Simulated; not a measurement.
System: antifluorite K₂O. Method: PBEsol-D3(BJ) (plane waves, PAW).

Numerical settings: plane-wave cutoff 520 eV, 10×10×10 k mesh, Fermi–Dirac smearing 0.01 eV, scalar-relativistic PAW data made under PBE.

Cell (relaxed at this level):

```cif
data_K2O
_chemical_formula_sum 'K2 O1'
_space_group_name_H-M_alt 'P 1'
_space_group_IT_number 1
_cell_length_a 4.39219
_cell_length_b 4.39219
_cell_length_c 4.39219
_cell_angle_alpha 60.000
_cell_angle_beta 60.000
_cell_angle_gamma 60.000
loop_
_space_group_symop_operation_xyz
  'x, y, z'
loop_
_atom_site_label
_atom_site_type_symbol
_atom_site_fract_x
_atom_site_fract_y
_atom_site_fract_z
_atom_site_occupancy
K1 K 0.25000 0.25000 0.25000 1
K2 K 0.75000 0.75000 0.75000 1
O1 O 0.00000 0.00000 0.00000 1
```

Problem. What does this level give for the bulk modulus B0, band gap, smallest direct gap on the k points sampled and pressure derivative B′ of the bulk modulus?

Solution. 
- bulk modulus B0 = 35.7 GPa
- band gap = 2.07 eV (indirect)
- smallest direct gap on the k points sampled = 2.72 eV
- pressure derivative B′ of the bulk modulus = 4.5

Computed values are for the static lattice.

Cost on a shared machine: about 40 core-seconds (a rough figure).

The program is a code for electronic structure.
